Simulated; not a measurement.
Start of a relaxation of PtTe2 on InS (PtTe2 octahedral (1T); facing atoms over hollows or bridges; InS a predicted or substrate-bound sheet, here free; layers strained to one cell):

```
CELL_PARAMETERS angstrom
      3.87341     0.00000     0.00000
     -1.93670     3.35447     0.00000
      0.00000     0.00000    29.08000
ATOMIC_POSITIONS crystal
  S  0.66667 0.33333 0.30949
  In 0.33333 0.66667 0.35041
  In 0.33333 0.66667 0.44739
  S  0.66667 0.33333 0.48831
  Te 0.33333 0.66667 0.59491
  Pt 0.66667 0.33333 0.64271
  Te 0.00000 0.00000 0.69051
```

Level of theory: PBE+D3(BJ) (plane waves to 420 eV, PAW). Scalar-relativistic, without spin–orbit coupling. Its k-point mesh 12×12×1, Fermi–Dirac width 0.05 eV. A dipole correction is on.

Held fixed: the whole cell; free forces relaxed under 0.012 eV/Å.

Question: What does it relax into, and how much energy is released?

Answer: The energy falls by 0.060 eV, and the end has space group P3m1, which the start had and the run cannot lower; the largest move of an atom within the cell is 0.075 Å (Te7).

```
CELL_PARAMETERS angstrom
      3.87341     0.00000     0.00000
     -1.93670     3.35447     0.00000
      0.00000     0.00000    29.08000
ATOMIC_POSITIONS crystal
  S  0.66667 0.33333 0.30954
  In 0.33333 0.66667 0.35058
  In 0.33333 0.66667 0.44693
  S  0.66667 0.33333 0.48818
  Te 0.33333 0.66667 0.59270
  Pt 0.66667 0.33333 0.64269
  Te 0.00000 0.00000 0.69310
```
